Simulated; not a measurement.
Data:

```xyz
4
Lattice="3.9369 0.0000 0.0000 0.0000 3.9369 0.0000 0.0000 0.0000 3.7991" Properties=species:S:1:pos:R:3 pbc="T T T"
V      0.0000     0.0000     0.0000
Pt     1.9684     1.9684     0.0000
Pt     0.0000     1.9684     1.8995
Pt     1.9684     0.0000     1.8995
```

Spin-polarised, with starting moments of sign V+ Pt0 Pt0 Pt0.

Level of theory: PBEsol, no spin-orbit coupling. k-mesh 15×15×15 (Γ-centred); smearing 0.1 eV (Fermi–Dirac).

Q: What largest site moment does the calculation give?

A: 1.37 μB.

Q: Predict the band gap.

A: Zero.

The magnetic state is the one reached from the starting moments; the real material's order can differ, and small cells can't hold many antiferromagnetic ones. The cells carry an imposed strain or load. Stability against distortions was not tested. The cell was made from VPt3 in the Cu3Au type structure (space group Pm-3m, No. 221; ferromagnetic) by this change: biaxial strain +1.71 %, plane normal [001], relaxed out of plane.
